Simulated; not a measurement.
Base system: Li₂Se in the anti-fluorite structure (space group Fm-3m, No. 225).

```
CELL_PARAMETERS angstrom
      0.00000     3.00315     3.00315
      3.00315     0.00000     3.00315
      3.00315     3.00315     0.00000
ATOMIC_POSITIONS crystal
  Li 0.25000 0.25000 0.25000
  Li 0.75000 0.75000 0.75000
  Se 0.00000 0.00000 0.00000
```

Cartesian axes are those of the cell as printed.

Level of theory: PBE, PAW, 420 eV (no SOC).

Now apply this change: the cell is scaled by 0.9750 in all directions; the atoms relax in the strained cell.

### Question
Predict the stress tensor and what it implies for the stiffness.

### Answer
Stress of the strained cell less that of the base (GPa, compression positive):
```
   2.97    0.00    0.00
   0.00    2.97    0.00
   0.00    0.00    2.97
```

Then B = −ΔP/(ΔV/V₀) with ΔV/V₀ = -0.0731 gives secant stiffness values (nonlinear terms included at this strain): B ≈ 41 GPa.

As a check, the harmonic strain energy −½ V₀ Δσ:ε is 13 meV/atom; the computed energy rise is 11 meV/atom.

No phonon test of stability was made.
